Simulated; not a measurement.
## Formation energies carbides, borides, silicides and germanides: r2SCAN from PBE

Each is the energy of the compound less that of its elements in their usual solids (graphite, black P, α-B, solid Br, I and Hg) or diatomic gases, per atom. Values in eV/atom. Rows that turn metallic or change their spin order or moment between the two levels are left out.

All numbers come from an electronic-structure code, plane waves with PAW, its PAW set soft_1, cutoff 420 eV, 500 eV for r2SCAN. The structures are at rest with PBE+D3(BJ); other levels are single points on them. Neutral cells; Fermi-Dirac smearing of at most 0.10 eV in the solids, energies taken to zero width. The lattices are those relaxed with PBE+D3(BJ), so at other levels the solids can be strained, which adds to the spread. A dispersion term (D3(BJ), or D4 for r2SCAN) was computed beside these levels and is taken off wherever the name lacks it. Space groups of crystals are read within 0.01 Å. Static lattices, no vibrational contributions. Spin-orbit coupling is left out. † marks rows with a model cell or a structure that isn't matched here to a measured phase.
- A relaxation starts from a structure prepared with the learned potential CHGNet (row 2).
- A relaxation runs on a coarser mesh than the energies (row 2).

```
system                spin state with PBE    PBE      r2SCAN
--------------------  -------------------  -----  ----------
1. SiC (rock salt) †  solids without spin   0.53        0.52
2. NaC24 (P6/mmm) †   solids without spin  -0.01        0.00
3. SnSiGeC (Pmm2) †   solids without spin   0.45  (withheld)
4. ZrC (rock salt)    solids without spin  -0.87       -1.01
5. Ta4C3 (R-3m) †     solids without spin  -0.64       -0.72
6. SnSiGeC (R3m) †    solids without spin   0.39        0.33
7. WSi12 (P6/mmm) †   solids without spin   0.37        0.46
8. AlV2C (P6₃/mmc) †           no moments  -0.53       -0.59
```

Question: What does a linear fit of the r2SCAN value to the PBE value predict for the withheld row, and how well does it hold?

Answer: With x = the PBE value and y = the r2SCAN value, the seven complete rows give Σx = -0.76, Σy = -1.01, Σx² = 2.0174, Σxy = 2.2267. The slope is b = (nΣxy − ΣxΣy)/(nΣx² − (Σx)²) = 1.094 and the intercept a = (Σy − bΣx)/n = -0.026 eV/atom. The fitted rows themselves scatter about the line by 0.05 eV/atom (root mean square; median size 0.03), most for row 7 (0.08). For row 3, x = 0.45 gives y = -0.026 + (1.094) × (0.45) = 0.47 eV/atom. The run itself gives 0.44 eV/atom, so the line misses by 0.03 eV/atom.
